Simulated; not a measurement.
**V3O5, pressure series**

Base system: V$_{3}$O$_{5}$ (space group C2/c, No. 15; ferromagnetic).

```
V3O5
1.0
    4.98072    -2.45346     0.00000
    4.98072     2.45346     0.00000
   -2.65961     0.00000     6.49632
V O
6 10
Direct
  0.12133   0.13385   0.21793
  0.87867   0.86615   0.78207
  0.13385   0.12133   0.71793
  0.86615   0.87867   0.28207
  0.50000   0.50000   0.50000
  0.50000   0.50000   0.00000
  0.69256   0.30744   0.75000
  0.30744   0.69256   0.25000
  0.54193   0.84369   0.66192
  0.45807   0.15631   0.33808
  0.84369   0.54193   0.16192
  0.15631   0.45807   0.83808
  0.24023   0.92498   0.94477
  0.75977   0.07502   0.05523
  0.92498   0.24023   0.44477
  0.07502   0.75977   0.55523
```

Cell and atoms are relaxed at each pressure.

The values are results of plane-wave PAW DFT at the PBEsol level (unnamed code 420 eV), without spin-orbit coupling, not measurements.

Notes on the quantities. enthalpy: H = E + PV relative to the base's energy.

| case | enthalpy | largest site moment | density |
|---|---|---|---|
| base | – | 1.32 μB | 4.87 g/cm³ |
| pressure 0.3 GPa | +0.02 eV/atom | 1.32 μB | 4.88 g/cm³ |
| pressure 0.7 GPa | +0.04 eV/atom | 1.32 μB | 4.89 g/cm³ |
| pressure 1.5 GPa | +0.09 eV/atom | 1.30 μB | ? |
| pressure 3 GPa | +0.18 eV/atom | ? | ? |
| pressure 5 GPa | +0.31 eV/atom | 1.23 μB | 5.00 g/cm³ |

Problem. Fill in the withheld entries from the trend.

Solution. 
- pressure 1.5 GPa, density: 4.91 g/cm³
- pressure 3 GPa, largest site moment: 1.27 μB
- pressure 3 GPa, density: 4.95 g/cm³

The magnetic state is the one reached from the starting moments; the real material's order can differ, and small cells can't hold many antiferromagnetic ones. Load acts through the strain it causes; cell and atoms are relaxed under it. Whether these cells are dynamically stable was not tested. No other phases were tried under pressure. No Hubbard U is applied, and correlation can decide whether such a compound is a metal. The base started in P-1 and relaxed to C2/c at this level.
